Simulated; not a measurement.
Consider this model of amorphous In₈Ga₈Zn₈O₃₂.

```
GaInZnO4
1.0
    9.12764     0.00000     0.00000
    0.00000     9.12764     0.00000
    0.00000     0.00000     9.12764
In Ga Zn O
8 8 8 32
Cartesian
  3.62789   3.96603   1.67859
  0.75241   2.30879   1.88742
  4.65133   6.77386   3.57411
  3.30170   1.26146   8.93720
  1.13187   7.61425   7.80894
  8.88668   1.52665   8.00579
  6.59775   2.69425   1.87699
  8.29306   3.28869   5.23746
  4.36353   5.38242   6.95753
  1.75653   8.09234   2.00917
  0.47289   0.01034   4.74656
  6.06190   5.96357   0.75280
  2.27435   2.41193   6.04009
  0.13747   5.41243   1.13641
  6.27805   0.48277   4.59916
  3.77333   0.90230   3.20043
  5.72419   2.45784   7.53996
  7.73252   5.07180   7.64175
  8.05028   8.59274   2.12763
  4.07369   8.52697   6.64948
  8.04086   6.84815   5.11531
  2.01102   5.72972   5.56546
  4.79896   3.38225   4.82474
  6.71027   8.76815   8.77434
  1.52722   4.36060   1.85841
  3.98154   5.44538   5.01680
  8.37265   8.65253   7.67597
  0.23804   5.82438   8.43943
  4.38146   6.00816   1.61364
  0.82489   0.36909   2.94054
  6.34106   2.09659   5.44888
  0.85654   7.43454   5.52474
  2.63219   0.75217   6.96104
  5.16936   0.46988   7.98736
  6.59743   7.66065   1.22826
  7.93035   1.20594   0.92832
  5.25520   3.86847   3.03034
  2.93401   1.85000   1.85437
  3.31466   2.03711   4.55194
  5.84100   5.82491   8.00510
  0.29023   6.98095   2.14396
  5.60890   0.86199   2.88998
  3.07045   6.76596   7.14099
  4.95513   2.88146   0.32730
  1.27127   3.98498   5.73157
  8.31451   2.85144   3.18963
  7.63383   3.10646   7.48093
  7.82435   8.56437   4.25450
  2.16741   8.52701   0.29030
  0.40090   1.52064   5.78042
  1.37637   2.35792   8.93169
  7.46090   5.21157   5.62048
  5.26266   8.12810   5.13266
  4.09031   3.51298   6.81357
  7.47003   4.74376   1.08149
  3.18138   8.23052   3.18786
```

Methods: PBE, scalar-relativistic without spin-orbit coupling; r2SCAN, scalar-relativistic without spin-orbit coupling; HSE06, scalar-relativistic without spin-orbit coupling. Geometry: relaxed at the zone centre alone. Neutral PBE cell, which sets pressure and energy: sampling: a 2×2×2 Γ-centred mesh; Fermi-Dirac width 0.02 eV; no spin polarisation. Exact exchange is cut at the faces of this 9 Å cell, which leaves hybrid gaps a finite-size error.

It comes from a melt-quench run on a machine-learned potential (CHGNet), relaxed afterwards by DFT. O atoms were pushed apart under 1.9 Å during the dynamics, to hinder bonds among them. The hot cell started wider than the set density and was brought back towards it in steps. It is the lowest in DFT energy of 2 quenches. It is a model cell: composition and starting density were chosen by hand, and all elements were melted together. No dispersion term was used. Its density started from a set value of 5.47 and ended at 5.48 g/cm³. The quench (nominally 340 K/ps over its main leg) was far faster than any real one, so the model tends to hold more defects than a real film. One small periodic cell is one sample of the glass; other quenches scatter about these values. The volume was free in the relaxation, at fixed shape.

### Question
Give the pressure, the energy against reference phases and the spacing of the highest filled and lowest empty levels.

### Answer

* **Pressure on a 2×2×2 Γ-centred mesh**: 0.09 GPa
* **Largest force and stress component on that mesh (the relaxation ran on the zone centre alone)**: 0.11 eV/Å and 2.1 GPa
* **Energy relative to spinel ZnGa2O4 + bixbyite In2O3 + wurtzite ZnO (lowest mix at this level among the phases computed, not always the ambient ones)**: 0.190 eV/atom
* **Level gap on a 2×2×2 Γ-centred mesh (PBE)**: 0.63 eV
* **Level gap at the zone centre (PBE)**: 0.70 eV
* **Level gap at the zone centre (r2SCAN)**: 1.13 eV
* **Level gap at the zone centre (HSE06)**: 2.28 eV
* **Distance between the nearest levels spread over more than a fifth of the atoms or a third of the atoms of their main element (six at least) (PBE, zone centre)**: 0.94 eV

### Question
At PBE and the zone centre, how localised are the states just below and above the Fermi level (participation number: the atoms over which a state spreads)?

### Answer
The highest filled state is spread over 9.3 atoms' worth, largest on O37, with weights by element (charge in smoothed Voronoi cells) O 0.83, Zn 0.15, In 0.02. The lowest empty state is spread over 47.1 atoms' worth, largest on In3, with weights by element (charge in smoothed Voronoi cells) O 0.51, In 0.21, Zn 0.15.

At PBE the levels at the filled edge of the gap are localised (band-tail or defect states).

Cut-offs for bonds: In-In 3.12 Å, In-Ga 2.90 Å, In-Zn 2.90 Å, In-O 2.58 Å, Ga-Ga 2.68 Å, Ga-Zn 2.68 Å, Ga-O 2.42 Å, Zn-Zn 2.68 Å, Zn-O 2.46 Å, O-O 1.58 Å. Two cations that share two anions don't count as bonded, nor two that share one unless they lie closer than In-In 3.04 Å, In-Ga 2.82 Å, In-Zn 2.82 Å, Ga-Ga 2.61 Å, Ga-Zn 2.61 Å, Zn-Zn 2.61 Å.
